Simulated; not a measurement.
L1₂ (Cu3Au-type) Cu3Au, treated with r²SCAN (PAW).

Input file:

Input:
```yaml
crystal:
  lattice:
    - [3.7345471746, 0.0, 0.0]
    - [0.0, 3.7345471746, 0.0]
    - [0.0, 0.0, 3.7345471746]
  atoms:
    - { symbol: Cu, position: [0.0, 0.5, 0.5] }
    - { symbol: Cu, position: [0.5, 0.0, 0.5] }
    - { symbol: Cu, position: [0.5, 0.5, 0.0] }
    - { symbol: Au, position: [0.0, 0.0, 0.0] }
basis:
  ecutwfc: 560
  ecutrho_ratio: 4
  xc_grid: 3
kpoints:
  mp_grid: { grid: [14, 14, 14] }
hamiltonian:
  xc: r2scan
  dispersion: none
  pseudopotentials: { kind: paw }
scf:
  occupations: { method: fermi_dirac, width: 0.05 }
  convergence: { dr2_threshold: 0.0000000004 }
output:
  forces: true
  stress: true
  eigenvalues: true
```

From the output:

```
Crystal: 4 atoms, lattice volume = 52.085 Å³
Basis set: ecut = 560 eV, 1551 PW (Γ), exchange–correlation on 90×90×90 points (27 copies of the dense FFT grid, shifted against one another)
Bands: 46, of which v1, the nominal top of the filled ones, is band 38 counted from 1 (37 counted from 0)
Symmetry: 48 space group operations
Space group: Pm-3m (ITA 221), of the structure as read, at distance tolerance 3.7e-5 Å
k-points: 120 of 2744
Functional: x = r2scan, c = r2scan; τ floored in thin density (d = 2e-4 eV/Å³)
SCF iter   1: F=—  HF=-33057.456728 eV  |F-HF|=—  |Δ(HF+E_count)|=         —  Δρ=3.62e-2  dr2=3.85e-1  dr2_τ=1.05e-2
SCF iter   2: F=—  HF=-33057.424882 eV  |F-HF|=—  |Δ(HF+E_count)|=   3.18e-2  Δρ=1.26e-2  dr2=4.93e-2  dr2_τ=4.65e-3
  ...
SCF iter  10: F=—  HF=-33057.394267 eV  |F-HF|=—  |Δ(HF+E_count)|=   1.42e-8  Δρ=2.91e-6  dr2=4.73e-9  dr2_τ=1.14e-10
SCF iter  11: F=-33057.394267 eV  HF=-33057.394267 eV  |F-HF|=1.24e-10  |Δ(HF+E_count)|=   6.23e-9  Δρ=7.39e-7  dr2=3.04e-10  dr2_τ=7.40e-12
SCF 1 converged in 11 iterations: F = -33057.394267 eV  dr2 = 3.04e-10
SCF converged after 11 iterations
Free energy (F): -33057.394267 eV
Internal energy: -33057.385785 eV  (E = F + TS)
E sigma→0 (E₀):  -33057.390026 eV
Fermi energy:    18.174362 eV
--- Forces (eV/Å), atoms counted from 1 ---
  atom   1  Cu     0.00000000    -0.00000000    -0.00000000
  atom   2  Cu     0.00000000    -0.00000000    -0.00000000
  atom   3  Cu     0.00000000    -0.00000000    -0.00000000
  atom   4  Au    -0.00000000     0.00000000    -0.00000000
--- Stress (GPa, compression-positive) ---
       -0.023084      -0.000000      -0.000000
        0.000000      -0.023084       0.000000
        0.000000       0.000000      -0.023084
  P = ⅓ Tr σ = -0.0231 GPa (-0.231 kbar)
```

The PAW data were made under PBE.

Cost on a shared machine: very roughly 40 core-seconds.
